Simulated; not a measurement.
# CsPbBr3, pressure series

Start from CsPbBr3 in the cubic perovskite structure (space group Pm-3m, No. 221; a = 5.7702 Å).

Cell and atoms are relaxed at each pressure.

The values are results of DFT with LDA, PAW potentials and a 420 eV plane-wave cutoff, no spin-orbit coupling, not measurements.

Notes on the quantities. electron mass: degenerate bands, along [100].

```csv
change,band gap,shortest interatomic distance,electron mass
base,1.17 eV,2.885 Å,"0.066, 0.67, 0.67 mₑ (at R)"
pressure −2 GPa,1.57 eV,2.983 Å,"0.083, 0.77, 0.77 mₑ (at R)"
pressure −1 GPa,(withheld),2.927 Å,"0.074, 0.71, 0.71 mₑ (at R)"
pressure 0.3 GPa,1.11 eV,(withheld),"0.064, 0.66, 0.66 mₑ (at R)"
pressure 0.7 GPa,1.04 eV,2.860 Å,"0.061, 0.65, 0.65 mₑ (at R)"
pressure 1.5 GPa,0.91 eV,2.835 Å,"0.055, 0.62, 0.62 mₑ (at R)"
pressure 3 GPa,0.68 eV,2.796 Å,"0.045, 0.59, 0.59 mₑ (at R)"
pressure 5 GPa,0.41 eV,2.753 Å,"0.030, 0.56, 0.56 mₑ (at R)"
pressure 7.5 GPa,0.09 eV,2.709 Å,–
pressure 10 GPa,zero,2.672 Å,–
```

Problem. Complete the table.

Solution. 
- pressure −1 GPa, band gap: 1.36 eV
- pressure 0.3 GPa, shortest interatomic distance: 2.874 Å

The mesh was chosen for an insulator and is coarse for the gapless case. With Pb present, leaving out spin-orbit coupling can change the band edges. Load acts through the strain it causes; cell and atoms are relaxed under it. Effective masses come from finite differences of ±0.01 Å⁻¹. Whether these cells are dynamically stable was not tested. No other phases were tried under pressure. All final runs are without spin polarisation. Many cubic perovskites are stable only at high temperature; tilts and polar distortions were not tested. This is not the structure that CsPbBr3 has at room temperature and ambient pressure. A zero or small gap of CsPbBr3 under pressure 7.5 GPa and CsPbBr3 under pressure 10 GPa can be the functional's error rather than a property of the material.
